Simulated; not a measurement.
Take a 16-atom supercell of GeSe in the GeS type structure (space group Pnma, No. 62; a = 10.520 Å, b = 3.824 Å, c = 4.142 Å; layered, stacked along the Cartesian x axis) at its relaxed geometry as the base.

All numbers come from PBEsol-D3(BJ) (PAW, no spin-orbit coupling), earlier PAW set.

Base values:

- Mean distance from the defect site to its nearest host atoms = 2.57 Å
- Pressure = 0.0 GPa

Now apply this change: one Ge atom is removed, atoms relaxed at fixed cell, starting from a slightly rattled geometry.

**Question.** What happens to the mean distance from the defect site to its nearest host atoms, largest displacement of a host atom from its site in the perfect cell and pressure?

**Answer.** The mean distance from the defect site to its nearest host atoms falls by 0.33 Å (2.57 Å → 2.24 Å); the largest displacement of a host atom from its site in the perfect cell comes out as 0.57 Å; the pressure goes from zero to -0.9 GPa.

In so small a cell the defect repeats every few ångströms: this is an ordered compound, not a dilute defect. Starting moments died away, wholly or in part, for Ge vacancy; another magnetic solution may exist. The defect cell is spin-polarised and ends with 0.0 μB. The D3 term's C6 switches between coordination references near this geometry, which can add small steps to energies.
